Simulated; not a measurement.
Consider ZnF$_{2}$ in the rutile structure (space group P4_2/mnm, No. 136; a = 4.801 Å, c = 3.175 Å). Axes: x, y, z lie along a, b, c of the conventional cell.

All numbers come from PBE, scalar-relativistic without spin-orbit coupling.

Perturbation: uniaxial strain ε_xx = +0.60 %, all other strain components held at zero, atoms relaxed at fixed cell.

Question: Predict the stress tensor and what it implies for the stiffness.

Answer: Stress of the strained cell less that of the base (GPa, compression positive):
```
  -0.65    0.00    0.00
   0.00   -0.46    0.00
   0.00    0.00   -0.48
```

Then −Δσ_ii/ε with ε = 0.0060 gives relaxed-ion elastic constants: C11 ≈ 109 GPa, C12 ≈ 76 GPa and C13 ≈ 80 GPa.

No phonon test of stability was made.
